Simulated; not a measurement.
BN (P6₃/mmc, No. 194, 4 atoms in the cell; start mp-629015; flat layers stacked with B above B and N above ring centres, unlike ordinary h-BN, where B sits above N): properties by level of theory

```csv
level (code),equilibrium lattice constant a (Å),c axis length (Å)
PBE,…,…
PBEsol,…,7.133
r²SCAN,2.500,6.954
HSE06,…,8.331
```

Q: Complete the blanks.

A: 
- PBE, equilibrium lattice constant a (Å): 2.512
- PBE, c axis length (Å): 8.704
- PBEsol, equilibrium lattice constant a (Å): 2.504
- HSE06, equilibrium lattice constant a (Å): 2.495

Caveats: the relaxation could not lower the start's symmetry, so the cell can be a saddle point above a distorted one (PBE, PBEsol, r²SCAN, HSE06). The program's density-functional and Hartree–Fock values are scalar-relativistic unless marked +SOC, with PAW data made under PBE.

Computed values are for the static lattice. No dispersion correction was added. The layers are held together largely by dispersion, which PBE, PBEsol and HSE06 don't describe, so their c axes aren't reliable.

A start named mp-… is a Materials Project structure, which need not be a measured phase.
